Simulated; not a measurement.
**Mg on the Al site + 1 H (corundum host)**

Calculation: PBE, PAW (plane waves to 420 eV). Details: 120-site cell; 2×2×2 Γ-centred k-points; start: the Al site; H at the bond centre; finite-size errors of tenths of an eV; flagged in the runs: a host whose relaxation on this sampling wasn't shown to rest.

Neighbours after relaxation, in Å: of the Mg atom: O 1.97, O 1.97, O 1.99, O 2.04, H 2.04, O 2.05, O 2.07; of the H atom: O 1.00, O 1.84, Mg 2.04, Al 2.08, O 2.12, Al 2.28.

Formation energies E_f are those of the neutral cell. Chemical conditions: Al-rich (Δμ(Al) = 0.00 eV, Δμ(H) = -0.003 eV, Δμ(Mg) = -0.40 eV, bounded by AlH3 (R-3c), rock-salt MgO; only phases computed here count, gases as isolated molecules at 0 K); O-rich (Δμ(Al) = -7.45 eV, Δμ(H) = -1.25 eV, Δμ(Mg) = -5.37 eV, bounded by H2O molecule, rock-salt MgO; only phases computed here count, gases as isolated molecules at 0 K). Reference phases: Al: fcc Al, H: H2 molecule in a box, Mg: hcp Mg.

```tsv
charge	moment (μB)	point group	largest move off a lattice site (Å)	E_f, Al-rich (eV)	E_f, O-rich (eV)
0	not spin-polarised	C1	0.15	2.42	1.19
```

Point groups are those of the whole cell at tolerances of 0.03 and 0.1 Å ("near" where only the looser one holds); none is given for unsettled states.

No other site or start that was run ended lower by more than 0.1 eV.

Flagged in the runs: a host whose relaxation on this sampling wasn't shown to rest.
